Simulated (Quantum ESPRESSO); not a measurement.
σxx against uniaxial strain in fcc Pt (space group 225): C11 (Quantum ESPRESSO, PBE)

```
Pt
1.0
    0.00000     1.98361     1.98361
    1.95385     0.00000     1.98361
    1.95385     1.98361     0.00000
Pt
1
Direct
  0.00000   0.00000   0.00000
```

Computed with PBE, GBRV 1.5 ultrasoft (PBE) pseudopotentials (plane waves; Quantum ESPRESSO). Settings: ecutwfc = 52 Ry; ecutrho = 416 Ry; occupations = smearing; smearing = fermi-dirac; degauss = 0.0036749 Ry; potentials = {Pt: pt_pbe_v1.4.uspp.F.UPF}; K_POINTS = automatic 38 38 38 0 0 0; conv_thr = 1e-10 Ry. The cell above is the first row's. The rows stretch one cube axis (x) by the strain ε and hold the other two. Stress is positive in tension. In all rows the k mesh is held.

| ε (%) | σxx (GPa) |
|---|---|
| -1.5 | -4.75 |
| -1.0 | -3.08 |
| -0.5 | -1.46 |
| 0.0 | 0.11 |
| 0.5 | 1.63 |
| 1.0 | 3.10 |
| 1.5 | 4.53 |
| 2.0 | ? |

Using a parabola, estimate the missing σxx at ε = 2.0 from the other rows, showing the fit.

Least squares gives σxx = 0.109 + 3.0921·ε - 0.0976·ε². Residuals (row less fit): -0.001, 0.001, 0.001, 0.001, -0.001, -0.003, 0.002; standard error 0.002 (degrees of freedom: 4). The slope at ε = 0, 3.0921 GPa per cent, gives C11 ≈ 100 × 3.0921 = 309 GPa, for the static lattice. At the withheld row, σxx = 0.109 + 3.0921 × 2.0 - 0.0976 × 2.0² = 5.903 GPa. The calculation gives 5.91 GPa, 0.007 GPa above the prediction (0.1 % of the range of σxx in the table). The row lies outside the fitted rows, so this is an extrapolation.

Carrying the step between the two nearest rows on in a straight line would have given 5.96, off by 0.05; series whose last step already gives the withheld value aren't shown. The reference cell has the volume at which an earlier scan in this program and functional put its minimum by a fit. The unstrained cell stands at a pressure of -0.11 GPa, and the constants belong to that pressure. Spin polarisation is off. Spin-orbit coupling is off. Without a gap such slopes are sensitive to mesh and smearing. Cutoffs and mesh are single choices, not tested for convergence of this quantity. Series with a scatter that would blur these digits, or in which a gap closes, are not shown. Strain series were run only where this level's volume lies within 10 % of a first guess from the measured size.
